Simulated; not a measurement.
# AlN: response to strain

The reference is AlN in the zinc blende structure (space group F-43m, No. 216; a = 4.378 Å).

Strains are applied to the cell and any free atomic positions relax.

Method: Kohn–Sham DFT with the PBEsol functional, run with PAW and 420 eV plane waves, spin-orbit coupling left out.

```csv
change,width of the top valence band,band gap,electron mass,volume per atom
base,2.72 eV,3.19 eV,"0.52 mₑ along k, 0.32 mₑ across (at X)",10.49 Å³
isotropic strain −3.00 %,[?],[?],"0.51 mₑ along k, 0.31 mₑ across (at X)",9.57 Å³
isotropic strain −2.50 %,2.89 eV,3.22 eV,"0.51 mₑ along k, 0.31 mₑ across (at X)",9.72 Å³
isotropic strain −2.00 %,2.85 eV,3.22 eV,"0.51 mₑ along k, 0.31 mₑ across (at X)",9.87 Å³
isotropic strain −1.00 %,2.78 eV,3.21 eV,"0.52 mₑ along k, 0.32 mₑ across (at X)",10.18 Å³
isotropic strain +0.50 %,2.68 eV,3.18 eV,"0.50 mₑ along k, 0.32 mₑ across (at X)",10.65 Å³
isotropic strain +1.00 %,2.65 eV,3.18 eV,"0.53 mₑ along k, 0.32 mₑ across (at X)",10.80 Å³
isotropic strain +1.50 %,2.62 eV,3.17 eV,"0.53 mₑ along k, 0.32 mₑ across (at X)",10.97 Å³
isotropic strain +2.50 %,2.56 eV,3.15 eV,"0.54 mₑ along k, 0.32 mₑ across (at X)",11.29 Å³
isotropic strain +3.00 %,2.53 eV,3.14 eV,"0.54 mₑ along k, 0.33 mₑ across (at X)",11.46 Å³
```

Q: Fill in the withheld entries from the trend.

A: 
- isotropic strain −3.00 %, width of the top valence band: 2.92 eV
- isotropic strain −3.00 %, band gap: 3.23 eV

Masses are band curvatures over ±0.01 Å⁻¹ around the edge. Along k means along the line from Γ to the band edge. No phonon test of stability was made. This is not the structure that AlN has at room temperature and ambient pressure.
